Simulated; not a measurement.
# Pressure series in SnS

Base system: SnS in the GeS type structure (space group Pnma, No. 62; layered, stacked along the Cartesian x axis).

```
SnS
1.0
   11.18379     0.00000     0.00000
    0.00000     3.95749     0.00000
    0.00000     0.00000     4.44252
Sn S
4 4
Direct
  0.11865   0.25000   0.12831
  0.38135   0.75000   0.62831
  0.88135   0.75000   0.87169
  0.61865   0.25000   0.37169
  0.85003   0.25000   0.48504
  0.64997   0.75000   0.98504
  0.14997   0.75000   0.51496
  0.35003   0.25000   0.01496
```

Cell and atoms are relaxed at each pressure.

All numbers come from r2SCAN+rVV10, no SOC, earlier PAW set.

| case | volume per atom | band gap |
|---|---|---|
| base | 24.58 Å³ | 1.02 eV |
| pressure −2 GPa | 27.25 Å³ | 1.42 eV |
| pressure 0.9 GPa | 23.93 Å³ | 0.92 eV |
| pressure 4.5 GPa | 22.18 Å³ | 0.45 eV |
| pressure 9 GPa | 20.75 Å³ | zero |
| pressure 15 GPa | 19.41 Å³ | zero |
| pressure 22.5 GPa | 18.32 Å³ | zero |
| pressure 30 GPa | 17.49 Å³ | zero |

A case with no gap was solved on a k-mesh chosen for an insulator, which is coarse for it. Load acts through the strain it causes; cell and atoms are relaxed under it. No phonon test of stability was made. No other phases were tried under pressure. All final runs are without spin polarisation. Along this pressure series the structure jumps between pressure 15 GPa and pressure 22.5 GPa; cells beyond that are another form of it. The zero or small gap of SnS under pressure 9 GPa and SnS under pressure 15 GPa can change with the level of theory.
